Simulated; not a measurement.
Take MgAl2H8 (space group P-3m1, No. 164; a = 5.1860 Å, c = 5.7872 Å; relaxed with PBEsol from a computed database's cell, its experimental status unchecked; layered) as the base. Axes: x lies along a and z along c of the hexagonal cell.

Calculations: Kohn–Sham DFT with the PBEsol functional, run with PAW and 420 eV plane waves, no SOC.

For the base:

| Property | Result |
|---|---|
| Pressure | 0.00 GPa |

Modification: the cell is stretched by 4.53 % along y with no lateral relaxation, atoms relaxed at fixed cell.

How does this affect the energy relative to the base and pressure?

The energy grows by 2.5 meV/atom; the pressure (mean of the normal stresses, compression positive) goes from zero to -1.08 GPa.

Only the modified cell carries an imposed strain. No phonon test of stability was made. No dispersion term is included in the PBEsol runs.
